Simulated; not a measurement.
Consider a (10-10) superlattice of 1 layers of AlN and 3 of ZnO (both in the wurtzite type), in-plane lattice that of ZnO; the cell holds Al2N2Zn6O6.

Values marked by level come from PBE (plane waves to 420 eV, PAW); HSE06 (plane waves to 420 eV, PAW). Geometries and values that name no level are of the first. Scalar-relativistic, without spin–orbit coupling; PBE gaps are too small against experiment. Its k-point mesh 7×5×2, Fermi–Dirac width 0.01 eV. HSE06 ran on meshes of its own (5×3×2); its edges and gaps are taken over the mesh and over extra points off it, mostly where PBE has its edges.

Problem. Predict its period and gap.

Solution. 
* **period**: 11.10 Å
* **in-plane lattice vector**: 3.279 Å
* **strain of bulk AlN held on this lattice, in plane and along the normal**: +4.77 and +5.49 %, then -2.71 %
* **PBE gap of the superlattice over the mesh and listed points off it**: 1.29 eV
* **HSE06 gap of the superlattice over the mesh and listed points off it**: 2.62 eV
